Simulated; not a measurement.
## Short convergence ladders for KTaO3 (Pm-3m, 5 atoms in the cell)

```
CELL_PARAMETERS angstrom
      4.00995     0.00000     0.00000
      0.00000     4.00995     0.00000
      0.00000     0.00000     4.00995
ATOMIC_POSITIONS crystal
  K  0.00000 0.00000 0.00000
  Ta 0.50000 0.50000 0.50000
  O  0.50000 0.00000 0.50000
  O  0.00000 0.50000 0.50000
  O  0.50000 0.50000 0.00000
```

Base method: PBE (plane waves, PAW).

Base settings: basis.ecutwfc = 420 eV; kpoints.mp_grid.grid = 6 6 6; hamiltonian.xc = pbe; hamiltonian.pseudopotentials = {kind: paw} (the program's default PAW files); scf.occupations.method = fermi_dirac; scf.occupations.width = 0.02 eV.

Core times come from one kind of shared machine, to one figure; runs under 30 s give none.

**Zone-centre phonons against the cutoff**

In this ladder: scf.occupations.method = fixed; scf.occupations.width = default; phonons.method = dfpt; phonons.dielectric = true; phonons.rigid_motions = translations.

The mesh stays at the base's, so the ladder's end is converged at best in this setting alone.

Frequencies are those of the unrelaxed cell, without the LO-TO term of polar crystals.

Only quantities that move along the ladder and can be compared are tabulated.

ε∞ and Born charges come from denser meshes that the program picks itself.

| basis.ecutwfc | highest zone-centre frequency (cm⁻¹) | lowest optical frequency (cm⁻¹) | largest Born charge (mean of the diagonal) (e) | mean ε∞ | core time / last (rough) |
|---|---|---|---|---|---|
| 210 eV | 645.3 | 151.5 | 8.605 | 5.322 | 0.4 |
| 250 eV | 541.7 | 89.3 | 8.783 | 5.385 | 0.4 |
| 295 eV | 495.5 | -46.6 | 8.714 | 5.376 | 0.5 |
| 420 eV | 515.9 | -51.0 | 8.717 | 5.383 | 0.7 |
| 630 eV | 515.5 | -51.3 | 8.717 | 5.384 | 1 |

Coarsest basis.ecutwfc that holds the lowest optical frequency within 10 cm⁻¹ of the last step, with all finer ones: 295 eV; the step before is off by 140 cm⁻¹.

Coarsest basis.ecutwfc that holds the mean ε∞ within 0.02 of the last step, with all finer ones: 250 eV, at about 0.4 of the last step's time; the step before is off by 0.061.

Coarsest basis.ecutwfc that holds the largest Born charge (mean of the diagonal) within 0.02 e of the last step, with all finer ones: 295 eV; the step before is off by 0.066 e.

**Zone-centre phonons against the mesh**

In this ladder: scf.occupations.method = fixed; scf.occupations.width = default; phonons.method = dfpt; phonons.dielectric = true; phonons.rigid_motions = translations.

Frequencies are those of the unrelaxed cell, without the LO-TO term of polar crystals.

Only quantities that move along the ladder and can be compared are tabulated.

```csv
kpoints.mp_grid.grid,highest zone-centre frequency (cm⁻¹),lowest optical frequency (cm⁻¹),core time / last (rough)
2 2 2,422.0,178.8,0.04
4 4 4,512.8,-126.9,0.06
10 10 10,516.1,-35.1,0.4
12 12 12,516.1,-34.9,1
```

Coarsest kpoints.mp_grid.grid that holds the highest zone-centre frequency within 10 cm⁻¹ of the last step, with all finer ones: 4 4 4, at about 0.06 of the last step's time; the step before is off by 94 cm⁻¹.

Coarsest kpoints.mp_grid.grid that holds the lowest optical frequency within 10 cm⁻¹ of the last step, with all finer ones: 10 10 10, at about 0.4 of the last step's time; the step before is off by 92 cm⁻¹.

On the base run: the starting cell has typed, rounded lattice constants, without a prior relaxation at this level. Its lattice was rescaled by up to half a per cent.

Keys are those of the program.
